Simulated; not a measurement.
Cell of GaN-ML on MoSe2 (MoSe2 trigonal-prismatic (1H); with Se of the lower layer towards Ga/N of the upper; facing Ga atop Se, held by symmetry; GaN-ML a predicted or substrate-bound sheet, here free; layers strained to one cell), atoms relaxed in a fixed cell:

```
CELL_PARAMETERS angstrom
      3.28228     0.00000     0.00000
     -1.64114     2.84254     0.00000
      0.00000     0.00000    24.69000
ATOMIC_POSITIONS crystal
  Se 0.66667 0.33333 0.36810
  Mo 0.33333 0.66667 0.43591
  Se 0.66667 0.33333 0.50362
  Ga 0.66667 0.33333 0.62927
  N  0.33333 0.66667 0.63054
```

Level of theory: PBE+D3(BJ) (plane waves to 420 eV, PAW). No spin–orbit coupling; the runs are not spin-polarised. Its k-point mesh 12×12×1, Fermi–Dirac width 0.01 eV. A dipole correction is on.

Q: Give the plane-averaged electrostatic potential energy of an electron along the normal (the smooth PAW potential), about its mean over the cell, from 5 Å under the lowest atom to 5 Å over the highest.

A: 
```
z (Å) | V (eV)
    4.115 | ############################## 3.37
    4.389 | ############################## 3.37
    4.664 | ############################## 3.37
    4.938 | ############################## 3.37
    5.212 | ############################## 3.37
    5.487 | ############################## 3.37
    5.761 | ############################## 3.37
    6.035 | ############################## 3.37
    6.310 | ############################## 3.36
    6.584 | ############################## 3.34
    6.858 | ############################# 3.30
    7.133 | ############################# 3.21
    7.407 | ############################# 3.02
    7.681 | ############################ 2.56
    7.956 | ########################### 1.52
    8.230 | ######################## -1.12
    8.504 | ################### -4.51
    8.779 | ################# -6.01
    9.053 | ################ -6.57
    9.327 | ################ -6.85
    9.602 | ################ -7.11
    9.876 | ############### -7.38
   10.150 | ########### -10.36
   10.425 | #### -15.71
   10.699 |  -18.80
   10.973 | ## -17.63
   11.248 | ######## -12.93
   11.522 | ############## -8.28
   11.796 | ############### -7.22
   12.071 | ################ -7.01
   12.482 | ################ -6.58
   12.757 | ################# -6.01
   13.031 | ################### -4.44
   13.305 | ######################## -0.97
   13.580 | ########################### 1.54
   13.854 | ############################ 2.39
   14.128 | ############################ 2.40
   14.403 | ########################### 1.60
   14.677 | ######################## -0.64
   14.951 | ################## -5.02
   15.226 | ########### -10.68
   15.500 | ###### -14.10
   15.774 | ######## -12.65
   16.049 | ############### -7.27
   16.323 | ####################### -1.68
   16.597 | ########################### 1.37
   16.872 | ############################# 2.64
   17.146 | ############################# 3.22
   17.420 | ############################## 3.48
   17.695 | ############################## 3.60
   17.969 | ############################## 3.65
   18.243 | ############################## 3.68
   18.518 | ############################## 3.69
   18.792 | ############################## 3.70
   19.066 | ############################## 3.70
   19.341 | ############################## 3.70
   19.615 | ############################## 3.70
   19.889 | ############################## 3.70
   20.164 | ############################## 3.70
   20.438 | ############################## 3.70
```
